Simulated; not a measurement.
Run on Sb2Os (Pnnm, 6 atoms in the cell): dielectric-response calculation.

Level of theory: LDA (PW92), default PAW files made with PBE (plane waves).

```
Sb2Os
1.0
    5.94749     0.00000     0.00000
    0.00000     6.70333     0.00000
    0.00000     0.00000     3.23339
Sb Os
4 2
Direct
  0.31814   0.85850   0.50000
  0.68186   0.14150   0.50000
  0.81814   0.64150   0.00000
  0.18186   0.35850   0.00000
  0.50000   0.50000   0.50000
  0.00000   0.00000   0.00000
```

Reference input (self-consistent single point, DFT, LDA (PW92), plane waves, default PAW files made with PBE): basis.ecutwfc = 30.9 Ry; kpoints.mp_grid.grid = 3 3 7; hamiltonian.xc = lda; hamiltonian.pseudopotentials = {kind: paw} (the program's default PAW files); scf.occupations.method = fermi_dirac; scf.occupations.width = 0.0037 Ry. This run's input differs from it in these lines:

Input:
```diff
@@ -14,3 +14,3 @@
 basis:
-  ecutwfc: 30.9 Ry
+  ecutwfc: 40.1 Ry
 kpoints:
@@ -21,7 +21,4 @@
 scf:
-  occupations: { method: fermi_dirac, width: 0.0037 Ry }
-output:
-  forces: true
-  eigenvalues: true
-  stress: true
+  occupations: { method: fixed }
+dielectric: {}
```

The program printed (abridged):

```
SCF iter   1: F=—  HF=-47580.362853 eV  |F-HF|=—  |Δ(HF+E_count)|=         —  Δρ=7.72e-3  dr2=2.98e-2  ethr=1.77e-3  ⟨swp⟩=5.0  Hψ=5656  notcnv=0  defer=251
all-band conjugate gradients solve this SCF's bands
preconditioner: auto → Resta (q_TF=auto, 2.579 Å⁻¹)
SCF iter   2: F=—  HF=-47580.353936 eV  |F-HF|=—  |Δ(HF+E_count)|=   8.92e-3  Δρ=3.61e-3  dr2=6.88e-3  ethr=3.23e-5  ⟨swp⟩=3.0  Hψ=3353  notcnv=0  defer=256
   [... lines left out ...]
SCF iter   6: F=—  HF=-47580.351515 eV  |F-HF|=—  |Δ(HF+E_count)|=   1.09e-5  Δρ=1.19e-5  dr2=2.02e-7  ethr=4.33e-9  ⟨swp⟩=2.0  Hψ=2261  notcnv=0  defer=97
SCF iter   7: F=—  HF=-47580.351515 eV  |F-HF|=—  |Δ(HF+E_count)|=   5.07e-8  Δρ=2.02e-6  dr2=4.61e-9  ethr=2.20e-10  ⟨swp⟩=2.0  Hψ=2870  notcnv=0  defer=97
SCF iter   8: F=—  HF=-47580.351515 eV  |F-HF|=—  |Δ(HF+E_count)|=   1.52e-9  Δρ=4.06e-7  dr2=1.65e-10  ethr=5.01e-12  ⟨swp⟩=2.7  Hψ=2841  notcnv=0  defer=97
SCF iter   9: F=-47580.351515 eV  HF=-47580.351515 eV  |F-HF|=7.28e-12  |Δ(HF+E_count)|=  1.46e-11  Δρ=8.32e-8  dr2=7.90e-12  ethr=1.00e-12  ⟨swp⟩=10.5  Hψ=6603  notcnv=0
SCF 1 converged in 9 iterations: F = -47580.351515 eV  dr2 = 7.90e-12
DFPT response loops at Γ: preconditioner auto → Resta (q_TF=auto, 2.579 Å⁻¹)  ε∞=11.2 (no band partly filled) …
── the response to a field inside a basis, on 6×6×10 k-points: an SCF that follows is theirs, and a resumed run solves both again ──
Crystal: 6 atoms, lattice volume = 128.909 Å³
Bands: 47, of which v1, the nominal top of the filled ones, is band 46 counted from 1 (45 counted from 0)
k-points: 45 of 360
Initial density: handed on by an earlier stage of this run
Initial wavefunctions: pseudopotential atomic-orbital guess (no wavefunctions were taken with the density)
Eigensolver: Dense (45 Hₖ)
   [... lines left out ...]
Free energy (F): -47580.351515 eV
Fermi energy:    14.346461 eV
   [... lines left out ...]
         0.00000    0.00000   -7.16821
    site 5:
        -6.91438    0.72175    0.00000
         0.94961   -6.47899    0.00000
         0.00000    0.00000   -7.16821
  Z* charge neutrality: 1.060e-2 e pre-enforcement
  solved inside a basis spanned on kpoints, on 6×6×10 k-points, its susceptibility summed on 8×8×16: ε∞ is read to err by 1.1e-1, Z* by 5.0e-2 e (field_mesh …
```

The run's two SCFs took 14 iterations in all, 9 of them in the first.

Summary of the result:
| Property | Value |
|---|---|
| Free energy E − TS (on the zero of these files) | -47580.3515 eV |
| Top of the valence band (on the code's own zero) | 14.35 eV |
| Gap on the k-point mesh | 0.48 eV |
| ε∞ at the response's k-point mesh (6×6×10, susceptibility summed on 8×8×16), which may be far from converged in small-gap cells (xx, yy, zz) | 21.4, 27.8, 18.0 |
| Born charges at this mesh (mean of the diagonal, e) | Sb 3.43, Sb 3.43, Sb 3.43, Sb 3.43, Os -6.85, Os -6.85 |

The starting cell comes from a database of computed structures (which also holds hypothetical and non-ambient phases and stackings), without a prior relaxation at this level. Its lattice was rescaled by up to half a per cent. Spin-orbit coupling is off.

Cost on one core of a shared machine: roughly 6 min.
